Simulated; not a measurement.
Base system: PbSe in the rock salt structure (space group Fm-3m, No. 225).

```xyz
2
Lattice="0.0000 3.0508 3.0508 3.0508 0.0000 3.0508 3.0508 3.0508 0.0000" Properties=species:S:1:pos:R:3 pbc="T T T"
Pb     0.0000     0.0000     0.0000
Se     3.0508     3.0508     3.0508
```

Cartesian axes are those of the cell as printed.

Calculations: PBEsol (PAW; 420 eV plane waves; no SOC).

Before the change:

| Quantity | Result |
|---|---|
| Pressure | 0.00 GPa |
| Band gap | 0.17 eV |
| Electron mass | 0.066 mₑ along k, 0.12 mₑ across (at L) |

The change: biaxial strain +0.50 %, plane normal [001], relaxed out of plane (Cartesian); in-plane vectors clamped, the third vector and the atoms free.

Q: What does the calculation give for the pressure after the change?

A: The pressure (mean of the normal stresses, compression positive) goes from zero to -0.47 GPa.

Q: Estimate the effect on the out-of-plane strain.

A: The out-of-plane strain is -0.08 %.

Q: What happens to the band gap?

A: The band gap rises by 0.03 eV (0.17 eV → 0.20 eV).

Q: What happens to the electron mass?

A: The electron mass becomes 0.077 mₑ along k, 0.11 mₑ across (at L) (base: 0.066 mₑ along k, 0.12 mₑ across (at L)).

With Pb present, leaving out spin-orbit coupling can change the band edges. Effective masses come from finite differences of ±0.01 Å⁻¹. Along k means along the line from Γ to the band edge. Stability against distortions was not tested. The zero or small gap of PbSe can change with the level of theory.
